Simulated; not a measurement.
Consider the following.

```xyz
4
Lattice="1.9805 1.1435 8.0615 -1.9805 1.1435 8.0615 0.0000 -2.2869 8.0615" Properties=species:S:1:pos:R:3 pbc="T T T"
In     0.0000     0.0000     2.7315
In     0.0000     0.0000    -0.0172
Se     0.0000     0.0000    14.8164
Se     0.0000     0.0000    20.1412
```

These are PBEsol+D3BJ, rigid bands (plane waves, PAW, scalar-relativistic) values and carry that method's errors. Cell: cell and atoms relaxed with PBEsol+d3bj.

Question: What conductivity effective mass do dilute electrons have at 300 K?

Answer: 0.118 (x), 0.118 (y), 0.045 (z) mₑ.

Question: And the band gap?

Answer: 0.34 eV at this level; semilocal functionals usually fall short of the measured gap.

Rigid bands, one relaxation time for all states, no polarons. Spin-orbit coupling is left out. Geometry: cell and atoms relaxed with PBEsol+D3(BJ).

Formula and space group known from diffraction (Crystallography Open Database), not checked to be the room-temperature form: InSe (R3m).
